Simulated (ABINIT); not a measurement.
ABINIT 10.0.3, DFT, PBE, plane waves, JTH v2.0 PBE PAW: GeMo3 (from the phase in space group 223, mp-494) (Ge2Mo6), 8 atoms. Basis and mesh were picked for this test and aren't claimed converged.

- cell = 4.94, 4.94, 4.94 Å; 90, 90, 90°
- task = scf
- ecut = 15 Ha
- pawecutdg = 30 Ha
- nband = 64
- k mesh (ngkpt) = 4×4×4
- shiftk = 0×0×0
- nstep = 100
- tolvrs = 1e-09
- occopt = 7
- tsmear = 0.002 Ha
- prtwf = 0
- prtden = 0
- paral_kgb = 1
- ranks over k-points and spins (np_spkpt) = 2
- ranks over bands (npband) = 1
- ranks over FFT planes (npfft) = 1
- bands a rank in one block (bandpp) = 64
- wfoptalg = 114
- nline = 4 (default)
- kptopt = 1 (default)
- k-points after symmetry = 10
- bands = 64
- symmetry operations = 48

Settings of this run: diemac = 12, iprcel = 0, npulayit = 7, dielng = 1.07748, diemix = 0.2, iscf = 17; 2 ranks.

```tsv
iteration	deltaE (Ha)	residm	nres2
1	-6.044E+02	6.994E-04	2.248E+01
2	6.889E-02	2.093E-05	1.171E+01
3	6.947E-02	4.125E-04	8.528E-01
4	-7.620E-05	7.742E-06	1.170E-01
5	8.168E-04	1.774E-04	2.170E-02
6	1.306E-04	7.971E-06	8.053E-03
7	4.672E-05	2.309E-06	4.356E-04
8	2.342E-07	7.478E-06	1.090E-04
9	-1.632E-06	3.081E-06	4.204E-05
10	-1.129E-06	8.512E-06	2.754E-05
11	-7.118E-07	8.511E-07	1.627E-05
12	-4.594E-07	4.692E-06	1.034E-05
13	-2.965E-07	8.365E-07	6.630E-06
14	-1.886E-07	1.414E-06	4.241E-06
15	-1.211E-07	8.611E-07	2.716E-06
16	-7.764E-08	5.136E-07	1.741E-06
17	-4.970E-08	7.465E-07	1.116E-06
18	-3.166E-08	2.927E-07	7.166E-07
19	-2.027E-08	5.051E-07	4.607E-07
20	-1.304E-08	1.946E-07	2.933E-07
21	-8.360E-09	8.265E-07	1.879E-07
22	-5.456E-09	9.036E-08	1.199E-07
23	-3.482E-09	3.414E-07	7.680E-08
24	-2.224E-09	7.637E-08	4.929E-08
25	-1.651E-09	2.574E-07	3.135E-08
26	-9.700E-10	3.140E-08	2.002E-08
27	-5.772E-10	1.072E-07	1.281E-08
28	-3.963E-10	3.335E-08	8.197E-09
29	-2.209E-10	1.266E-07	5.247E-09
30	-1.603E-10	1.879E-08	3.361E-09
31	-9.970E-11	3.801E-08	2.153E-09
32	-6.571E-11	1.470E-08	1.379E-09
33	-4.809E-11	4.781E-08	8.829E-10
```

It converged after 33 SCF iterations.

Problem. The cycle is slow. Which setting should be changed?

Solution. This is not unique; one that fits is diemix = 0.7 (default) (9 SCF iterations) or diemix = 1 (9 SCF iterations), all else kept. The first change moves the result by: energy under 0.001 meV/atom, pressure equal as printed. Counts are of single runs.
